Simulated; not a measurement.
# By hand: formation energy of RuS2 (Pa-3) from the elements

We look at the formation energy of RuS2 (Pa-3) from the elements. Reaction: 2 S (Fddd) + Ru (hcp) → RuS2 (Pa-3). The sign is products less reactants. The value is per atom of the solid.

RuS2 (Pa-3), 12 atoms in the cell; spin state with PBE: run without spin. Conventional cell: a = b = c = 5.5963 Å, α = β = γ = 90.00°.

Method: PAW, neutral cells at 0 K with nuclei at rest, on structures from PBE+D3(BJ). The program runs with its default PAW set. Other levels take these structures. The lattices are those relaxed with PBE+D3(BJ), so at other levels the solids can be strained, which adds to the spread. Larger cells are relaxed from a start prepared with the learned potential CHGNet, on a coarser mesh till forces fall under 0.03 eV/Å, which some starts already meet. The d electrons get no Hubbard U.

Total energies of the cells in eV, at zero smearing width. They compare only within one column; the weights balance every element.

```tsv
cell	atoms	weight	PBE+D3(BJ)	PBEsol
RuS2 (Pa-3)	12	+4	-30743.62758	-30353.62776
S (Fddd)	32	−1	-28872.18943	-28316.48230
Ru (hcp)	2	−8	-11758.62316	-11633.00567
```

PBE+D3(BJ): 4 × (-30743.62758) − (-28872.18943) − 8 × (-11758.62316) = -33.336 eV; dividing by 48 atoms gives -0.69 eV/atom.

PBEsol: 4 × (-30353.62776) − (-28316.48230) − 8 × (-11633.00567) = -33.983 eV; dividing by 48 atoms gives -0.71 eV/atom.

What follows from the PBE+D3(BJ) value: A formula unit of RuS2 has 3 atoms, so it forms with -0.6945 × 3 = -2.083 eV, or -201.0 kJ/mol at 96.485 kJ/mol per eV.
